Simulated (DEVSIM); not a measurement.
System: Mo/ZrO2/n-Ge capacitor, at 300 K.

```tsv
layer (left to right)	material	thickness (nm)	Nd (cm⁻³)
1	ZrO2	3.40	-
2	Ge	14000	1.7e15
```

Metal gate on the left, work function 4.6 eV. Fixed charge at the semiconductor interface 4.2e11 cm⁻² (in units of +e); no interface traps.

The device is made up for the run: typed textbook-type constants, with dimensions and the other settings drawn at random. Values at 300 K.

```tsv
parameter	ZrO2	Ge
gap (eV)	5.7	0.664
affinity (eV)	2.6	4
permittivity	25	16
Nc (cm⁻³)	-	1.04e19
Nv (cm⁻³)	-	6e18
```

Simulated with DEVSIM: 1D Poisson equation in equilibrium, Boltzmann statistics, complete ionisation; no quantum confinement or tunnelling. Metal contacts follow the ideal Schottky-Mott rule: no Fermi-level pinning, no interface dipoles.

The ZrO2 thickness was swept, all else fixed.

| ZrO2 thickness (μm) | capacitance of the dielectric stack (μF/cm²) |
|---|---|
| 0.0014 | 15.8 |
| 0.0019 | 11.7 |
| 0.0024 | 9.22 |
| 0.0029 | 7.63 |
| 0.0034 | 6.51 |
| 0.0041 | 5.40 |

From the first row to the last the capacitance of the dielectric stack goes from 15.8 to 5.40.
